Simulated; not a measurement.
# (ZnTe)4/(CdTe)2 zinc blende (111) superlattice on ZnTe

A (111) superlattice of 4 double layers of ZnTe and 2 of CdTe (both in the zinc blende type), in-plane lattice that of ZnTe; the cell holds Zn4Te6Cd2.

Level of theory: PBE (plane waves to 420 eV, PAW). Spin–orbit coupling is left out; with elements this heavy it can move edges by tenths of an eV. Its k-point mesh 6×6×1, Fermi–Dirac width 0.01 eV.

The period is 22.31 Å and the in-plane lattice vector comes out as 4.370 Å. The PBE gap of the superlattice over the mesh and listed points off it is 0.65 eV.

```yaml
crystal:
  lattice:
    - [4.36992, 0.00000, 0.00000]
    - [-2.18496, 3.78446, 0.00000]
    - [0.00000, 0.00000, 22.30812]
  atoms:
    - { symbol: Zn, position: [0.00000, 0.00000, 0.99951] }
    - { symbol: Te, position: [0.00000, 0.00000, 0.11933] }
    - { symbol: Zn, position: [0.33333, 0.66667, 0.15937] }
    - { symbol: Te, position: [0.33333, 0.66667, 0.27915] }
    - { symbol: Zn, position: [0.66667, 0.33333, 0.31921] }
    - { symbol: Te, position: [0.66667, 0.33333, 0.43900] }
    - { symbol: Zn, position: [0.00000, 0.00000, 0.47883] }
    - { symbol: Te, position: [0.00000, 0.00000, 0.59831] }
    - { symbol: Cd, position: [0.33333, 0.66667, 0.65160] }
    - { symbol: Te, position: [0.33333, 0.66667, 0.77849] }
    - { symbol: Cd, position: [0.66667, 0.33333, 0.83209] }
    - { symbol: Te, position: [0.66667, 0.33333, 0.95939] }
```
